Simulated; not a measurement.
CaSe (Fm-3m), PBEsol, rigid bands: N_c = 2.50e19 cm⁻³ at 300 K and an electron conductivity mass of 0.383 mₑ.

Task: For 1e17 electrons per cm³ at 300 K, place the Fermi level, estimate the Seebeck coefficient of a parabolic band with constant τ, and give mobility and conductivity for τ = 10 fs.

Result: The level lies k_BT ln(N_c/n) = 0.143 eV below the conduction-band minimum. S ≈ −(k_B/e)[ln(N_c/n) + 5/2] = -691 μV/K, against -689 μV/K from the full bands (mean over directions). μ = eτ/m = 45.9 cm²/(V·s) and σ = neμ = 0.736 S/cm. τ is assumed, not computed.

Band transport and this doping are assumed; polarons and phonon drag are left out. Spin-orbit coupling is left out.

Formula and space group known from diffraction (Crystallography Open Database), not checked to be the room-temperature form: CaSe (Fm-3m).
